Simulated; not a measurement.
Start from CdSe in the zinc blende structure (space group F-43m, No. 216; a = 6.196 Å). Axes: x, y, z lie along the cube axes.

Method: plane-wave PAW DFT at the PBE level (unnamed code 420 eV), no spin-orbit coupling.

Base values:

| Property | Result |
|---|---|
| Band gap | 0.49 eV |
| Valence-band top at Γ | 0.00, 0.00, 0.00 eV |
| Shortest interatomic distance | 2.683 Å |

The change: a free-standing slab of 2 layers (4 atoms, 2 a layer) is cut normal to [110], with 15 Å of vacuum and the in-plane cell held at bulk.

How does this affect the band gap?

The band gap grows by 1.385 eV (0.49 eV → 1.88 eV).

Estimate the effect on the valence-band top at Γ.

The valence-band top at Γ (three highest levels, from the VBM) goes from 0.00, 0.00, 0.00 eV to 0.00, -0.68, -0.92 eV.

What happens to the excess energy per area of both faces?

The excess energy per area of both faces (slab less bulk energy over the cell's area: twice a surface energy) comes out as 0.43 J/m².

What happens to the shortest interatomic distance?

The shortest interatomic distance drops by 0.086 Å (2.683 Å → 2.597 Å).

Slab and bulk use different k-meshes, which limits the precision of the excess energy. No phonon test of stability was made.
